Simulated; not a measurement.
**Zn(S,Se): Zn₂SSe**

A 16-atom cell of Zn(S,Se) started in the wurtzite structure, site fractions S 0.500, Se 0.500, short-range order -0.33 among the nearest mixed sites of the first mixed sublattice (0 is random, a negative value favours unlike neighbours), space group Pmc2_1 at the end, an ordered arrangement that its symmetry holds.

The mixing enthalpy is taken against the end members in the wurtzite type (which need not be the stable form of ZnS and ZnSe), relaxed in the same cell and mesh.

Levels used, each named beside its values: PBE (plane waves to 420 eV, PAW); HSE06 (plane waves to 420 eV, PAW). Geometries and values that name no level are of the first. No spin–orbit coupling; PBE gaps are too small against experiment. Its k-point mesh 3×4×4, Fermi–Dirac width 0.01 eV. HSE06 ran on meshes of its own (2×3×3); its edges and gaps are taken over the mesh and over extra points off it, mostly where PBE has its edges.

The volume per atom is 21.81 Å³ and the S–Zn bonds (within 1.22 times the sum of covalent radii) is 2.370 Å on average, from 2.360 to 2.376 (16). The Se–Zn bonds (within 1.22 times the sum of covalent radii) is 2.472 Å on average, from 2.465 to 2.479 (16) and the mixing enthalpy per site of the mixed sublattice is 14 meV. The departure of the mean lattice parameter from Vegard's line is under 0.15 %, inside the noise of the relaxations, the PBE gap over the mesh and listed points off it comes out as 1.55 eV and the HSE06 gap (2×3×3 mesh) is 2.69 eV. The gap bowing from this cell (HSE06) is 0.4 eV.

```yaml
crystal:
  lattice:
    - [7.89122, 0.00000, 0.00000]
    - [0.00000, 6.83312, 0.00000]
    - [0.00000, 0.00000, 6.47304]
  atoms:
    - { symbol: Zn, position: [0.00000, 0.34312, 0.00981] }
    - { symbol: Zn, position: [0.50000, 0.34312, 0.00981] }
    - { symbol: Zn, position: [0.25000, 0.82331, 0.99212] }
    - { symbol: Zn, position: [0.75000, 0.82331, 0.99212] }
    - { symbol: Zn, position: [0.25000, 0.17669, 0.49212] }
    - { symbol: Zn, position: [0.75000, 0.17669, 0.49212] }
    - { symbol: Zn, position: [0.50000, 0.65688, 0.50981] }
    - { symbol: Zn, position: [0.00000, 0.65688, 0.50981] }
    - { symbol: S, position: [0.00000, 0.33585, 0.37534] }
    - { symbol: S, position: [0.50000, 0.33585, 0.37534] }
    - { symbol: Se, position: [0.25000, 0.83139, 0.37474] }
    - { symbol: Se, position: [0.75000, 0.83139, 0.37474] }
    - { symbol: Se, position: [0.25000, 0.16861, 0.87474] }
    - { symbol: Se, position: [0.75000, 0.16861, 0.87474] }
    - { symbol: S, position: [0.50000, 0.66415, 0.87534] }
    - { symbol: S, position: [0.00000, 0.66415, 0.87534] }
```
